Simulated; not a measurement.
hcp Ru: the defect Ru vacancy + In on the Ru site

Level of theory: PBE, PAW (plane waves to 420 eV). Set-up: 48-site cell; 4×4×4 shifted k-points; start: the Ru site; Ru 2.72 Å away; no spin–orbit coupling; not converged in cell size; the relaxation kept the symmetry of the starting site; relaxed from one start, so a lower configuration may exist; flagged in the runs: a host that isn't quite at rest in this cell.

Neighbours after relaxation, in Å: of the emptied site: In 2.58, Ru 2.63, Ru 2.63, Ru 2.64, Ru 2.64, Ru 2.71, Ru 2.71, Ru 2.71 (the shell may go on); of the In atom: Ru 2.70, Ru 2.70, Ru 2.73, Ru 2.73, Ru 2.74, Ru 2.76, Ru 2.79, Ru 2.79 (the shell may go on).

Formation energies E_f are those of the neutral cell. Chemical conditions: host crystal and elements as references (Δμ(Ru) = 0.00 eV, Δμ(In) = 0.00 eV; In taken from its element, since no compound that bounds it was computed at this level; only phases computed here count, gases as isolated molecules at 0 K). Reference phases: In: tetragonal indium, Ru: hcp Ru.

The name describes the start; the neighbours show where the atoms ended.

```csv
charge,moment (μB),largest move off a lattice site (Å),"E_f, host crystal and elements as references (eV)"
0,not spin-polarised,0.14,3.36
```

Flagged in the runs: a host that isn't quite at rest in this cell.

All states together cost roughly 60 core-minutes.
